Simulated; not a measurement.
**TaN, alloy series**

The reference is TaN in the rock salt structure (space group Fm-3m, No. 225; a = 4.3959 Å).

The other end (x = 1) is VN in the rock salt structure (space group Fm-3m, No. 225; ferromagnetic): 8.65 Å³/atom, gap zero.

V replaces a fraction x of Ta; each row is one arrangement (x, atoms in the cell, starting space group or random), fully relaxed.

All numbers come from r2SCAN, scalar-relativistic without spin-orbit coupling, earlier PAW set.

Notes on the quantities. deviation of the volume from the linear: Vegard-type) interpolation; mixing energy: to 0.01 eV only: unlike meshes or grids.

```json
[
 {"change": "base", "deviation of the volume from the linear": "–", "mixing energy": "–", "largest site moment": "0.00 μB"},
 {"change": "x(V) = 0.25, 8 atoms, C2/m", "deviation of the volume from the linear": "+2.7 %", "mixing energy": "-0.08 eV/atom", "largest site moment": "1.67 μB"},
 {"change": "x(V) = 0.25, 8 atoms, P4/mmm", "deviation of the volume from the linear": "+2.3 %", "mixing energy": "-0.07 eV/atom", "largest site moment": "1.67 μB"},
 {"change": "x(V) = 0.333, 6 atoms, I4/mmm", "deviation of the volume from the linear": "+3.2 %", "mixing energy": "-0.09 eV/atom", "largest site moment": "1.58 μB"}
]
```

The magnetic state is the one reached from the starting moments; the real material's order can differ, and small cells can't hold many antiferromagnetic ones. Each cell is one ordered arrangement of few atoms, which overstates ordering effects compared with a random alloy. Whether these cells are dynamically stable was not tested. Starting moments died away, wholly or in part, for Ta → V; another magnetic solution may exist. Spin-polarised in the final run: Ta3VN4, VN and Ta2VN3; the other runs are not. This is not the structure that TaN has at room temperature and ambient pressure.
